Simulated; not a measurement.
Start of a relaxation of fcc Cu (0 0 1) on zinc-blende GaAs (0 0 1) (film strained to the substrate, faces as cut), prepared with a machine-learned potential:

```yaml
crystal:
  lattice:
    - [5.74565, 0.00000, 0.04369]
    - [0.00000, 5.74565, -0.01977]
    - [-2.65073, -0.10029, 27.10303]
  atoms:
    - { symbol: As, position: [0.82150, 0.22856, 0.13682] }
    - { symbol: As, position: [0.33981, 0.71413, 0.13670] }
    - { symbol: As, position: [0.22747, 0.14704, 0.02560] }
    - { symbol: As, position: [0.85404, 0.76482, 0.03256] }
    - { symbol: As, position: [0.90877, 0.25029, 0.35090] }
    - { symbol: As, position: [0.41864, 0.74017, 0.35045] }
    - { symbol: As, position: [0.36802, 0.23413, 0.24301] }
    - { symbol: As, position: [0.87626, 0.74066, 0.24368] }
    - { symbol: As, position: [0.89231, 0.34416, 0.56442] }
    - { symbol: As, position: [0.53639, 0.68566, 0.56440] }
    - { symbol: As, position: [0.43348, 0.23635, 0.45686] }
    - { symbol: As, position: [0.95102, 0.75950, 0.45742] }
    - { symbol: Ga, position: [0.10653, 0.97590, 0.18832] }
    - { symbol: Ga, position: [0.61164, 0.48180, 0.19189] }
    - { symbol: Ga, position: [0.56083, 0.96624, 0.08259] }
    - { symbol: Ga, position: [0.06717, 0.45560, 0.08318] }
    - { symbol: Ga, position: [0.17788, 0.98752, 0.40112] }
    - { symbol: Ga, position: [0.67766, 0.49041, 0.40626] }
    - { symbol: Ga, position: [0.64347, 0.99089, 0.29689] }
    - { symbol: Ga, position: [0.14814, 0.48575, 0.29698] }
    - { symbol: Ga, position: [0.71422, 0.00025, 0.51176] }
    - { symbol: Ga, position: [0.20695, 0.49373, 0.51044] }
    - { symbol: Cu, position: [0.74478, 0.02406, 0.69748] }
    - { symbol: Cu, position: [0.35009, 0.22602, 0.69652] }
    - { symbol: Cu, position: [0.54648, 0.62106, 0.69708] }
    - { symbol: Cu, position: [0.15279, 0.82091, 0.69733] }
    - { symbol: Cu, position: [0.94842, 0.42240, 0.69808] }
    - { symbol: Cu, position: [0.83145, 0.71812, 0.63310] }
    - { symbol: Cu, position: [0.41892, 0.92481, 0.63097] }
    - { symbol: Cu, position: [0.61448, 0.32323, 0.62929] }
    - { symbol: Cu, position: [0.21947, 0.51779, 0.62731] }
    - { symbol: Cu, position: [0.02273, 0.11364, 0.63341] }
    - { symbol: Cu, position: [0.80266, 0.02851, 0.82931] }
    - { symbol: Cu, position: [0.40224, 0.22850, 0.83023] }
    - { symbol: Cu, position: [0.60293, 0.62903, 0.83033] }
    - { symbol: Cu, position: [0.20186, 0.82950, 0.82933] }
    - { symbol: Cu, position: [0.00203, 0.42872, 0.82935] }
    - { symbol: Cu, position: [0.87423, 0.72586, 0.76313] }
    - { symbol: Cu, position: [0.47525, 0.92600, 0.76360] }
    - { symbol: Cu, position: [0.67410, 0.32635, 0.76397] }
    - { symbol: Cu, position: [0.27613, 0.52532, 0.76402] }
    - { symbol: Cu, position: [0.07570, 0.12563, 0.76302] }
    - { symbol: Cu, position: [0.86148, 0.04092, 0.96425] }
    - { symbol: Cu, position: [0.46397, 0.23582, 0.96078] }
    - { symbol: Cu, position: [0.64806, 0.63014, 0.95961] }
    - { symbol: Cu, position: [0.25371, 0.83105, 0.96322] }
    - { symbol: Cu, position: [0.05911, 0.44328, 0.96414] }
    - { symbol: Cu, position: [0.93101, 0.73350, 0.89594] }
    - { symbol: Cu, position: [0.53012, 0.93271, 0.89590] }
    - { symbol: Cu, position: [0.73412, 0.32999, 0.89628] }
    - { symbol: Cu, position: [0.32608, 0.53288, 0.89589] }
    - { symbol: Cu, position: [0.12892, 0.13073, 0.89591] }
```

Level of theory: PBE (plane waves to 420 eV, PAW). Spin–orbit coupling is left out; the runs are not spin-polarised. Its k-point mesh 5×5×1, Fermi–Dirac width 0.05 eV.

Held fixed: cell quantities a, b, gamma; free forces relaxed under 0.04 eV/Å.

Question: What does it relax into, and how much energy is released?

Answer: The energy falls by 0.294 eV, and the end has space group P1.

```yaml
crystal:
  lattice:
    - [5.74569, -0.00006, 0.03886]
    - [0.00068, 5.74456, -0.11397]
    - [-2.67471, -0.54443, 27.25892]
  atoms:
    - { symbol: As, position: [0.79534, 0.24922, 0.13766] }
    - { symbol: As, position: [0.30543, 0.73262, 0.13922] }
    - { symbol: As, position: [0.21443, 0.17314, 0.02801] }
    - { symbol: As, position: [0.79984, 0.77401, 0.03559] }
    - { symbol: As, position: [0.89076, 0.28371, 0.34980] }
    - { symbol: As, position: [0.39728, 0.77777, 0.34919] }
    - { symbol: As, position: [0.34496, 0.25827, 0.24344] }
    - { symbol: As, position: [0.85145, 0.76563, 0.24461] }
    - { symbol: As, position: [0.93851, 0.35930, 0.56543] }
    - { symbol: As, position: [0.53386, 0.77941, 0.55804] }
    - { symbol: As, position: [0.43050, 0.29808, 0.45428] }
    - { symbol: As, position: [0.94762, 0.80678, 0.45597] }
    - { symbol: Ga, position: [0.07059, 0.00121, 0.18928] }
    - { symbol: Ga, position: [0.57910, 0.50391, 0.19322] }
    - { symbol: Ga, position: [0.52201, 0.97968, 0.08629] }
    - { symbol: Ga, position: [0.03218, 0.48048, 0.08397] }
    - { symbol: Ga, position: [0.16664, 0.03752, 0.40039] }
    - { symbol: Ga, position: [0.66850, 0.54502, 0.40418] }
    - { symbol: Ga, position: [0.61944, 0.02305, 0.29677] }
    - { symbol: Ga, position: [0.12159, 0.51976, 0.29674] }
    - { symbol: Ga, position: [0.70894, 0.06697, 0.50718] }
    - { symbol: Ga, position: [0.21158, 0.55645, 0.50978] }
    - { symbol: Cu, position: [0.76418, 0.98029, 0.69675] }
    - { symbol: Cu, position: [0.36124, 0.18677, 0.69826] }
    - { symbol: Cu, position: [0.55852, 0.58148, 0.69736] }
    - { symbol: Cu, position: [0.15110, 0.78251, 0.69611] }
    - { symbol: Cu, position: [0.95602, 0.38624, 0.69712] }
    - { symbol: Cu, position: [0.82181, 0.66770, 0.62548] }
    - { symbol: Cu, position: [0.42215, 0.88185, 0.63466] }
    - { symbol: Cu, position: [0.63083, 0.26461, 0.63053] }
    - { symbol: Cu, position: [0.23953, 0.47090, 0.63157] }
    - { symbol: Cu, position: [0.03479, 0.07205, 0.62955] }
    - { symbol: Cu, position: [0.81660, 0.00503, 0.82949] }
    - { symbol: Cu, position: [0.41593, 0.20786, 0.82990] }
    - { symbol: Cu, position: [0.61718, 0.60636, 0.83034] }
    - { symbol: Cu, position: [0.21710, 0.80917, 0.82932] }
    - { symbol: Cu, position: [0.01559, 0.40521, 0.83007] }
    - { symbol: Cu, position: [0.88669, 0.69451, 0.76385] }
    - { symbol: Cu, position: [0.48754, 0.89414, 0.76308] }
    - { symbol: Cu, position: [0.68860, 0.29400, 0.76417] }
    - { symbol: Cu, position: [0.28616, 0.49698, 0.76393] }
    - { symbol: Cu, position: [0.08839, 0.09626, 0.76321] }
    - { symbol: Cu, position: [0.88034, 0.02689, 0.96804] }
    - { symbol: Cu, position: [0.47534, 0.23599, 0.96326] }
    - { symbol: Cu, position: [0.66404, 0.62107, 0.95891] }
    - { symbol: Cu, position: [0.28155, 0.83093, 0.96276] }
    - { symbol: Cu, position: [0.07488, 0.43826, 0.96248] }
    - { symbol: Cu, position: [0.94734, 0.71828, 0.89623] }
    - { symbol: Cu, position: [0.54880, 0.92398, 0.89655] }
    - { symbol: Cu, position: [0.74743, 0.31142, 0.89724] }
    - { symbol: Cu, position: [0.34250, 0.52103, 0.89538] }
    - { symbol: Cu, position: [0.14275, 0.11623, 0.89634] }
```
